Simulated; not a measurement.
```yaml
crystal:
  lattice:
    - [3.31285, 0.00000, 0.00000]
    - [-1.65642, 2.86901, 0.00000]
    - [0.00000, 0.00000, 39.86000]
  atoms:
    - { symbol: S, position: [0.66667, 0.33333, 0.23634] }
    - { symbol: Ta, position: [0.33333, 0.66667, 0.27578] }
    - { symbol: S, position: [0.66667, 0.33333, 0.31488] }
    - { symbol: S, position: [0.00000, 0.00000, 0.38608] }
    - { symbol: Ta, position: [0.66667, 0.33333, 0.42536] }
    - { symbol: S, position: [0.00000, 0.00000, 0.46448] }
    - { symbol: S, position: [0.33333, 0.66667, 0.53546] }
    - { symbol: Ta, position: [0.00000, 0.00000, 0.57472] }
    - { symbol: S, position: [0.33333, 0.66667, 0.61386] }
    - { symbol: S, position: [0.66667, 0.33333, 0.68513] }
    - { symbol: Ta, position: [0.33333, 0.66667, 0.72428] }
    - { symbol: S, position: [0.66667, 0.33333, 0.76363] }
```

Level of theory: PBE+D3(BJ) (plane waves to 420 eV, PAW). Scalar-relativistic, without spin–orbit coupling; the runs are not spin-polarised. Its k-point mesh 15×15×1, Fermi–Dirac width 0.05 eV. A dipole correction is on.

Problem. Name the layers and their stacking, and give its main results.

Solution. 4 layers of TaS2, started at parallel, shifted by (1/3,2/3) (TaS2 trigonal-prismatic (1H); facing atoms over hollows or bridges).
```
Item                                                                    Value
-----------------------------------------------------------  ----------------
step of the vacuum level across the stack (top less bottom)          -0.02 eV
work functions of the lower and upper faces                  5.96 and 5.95 eV
```
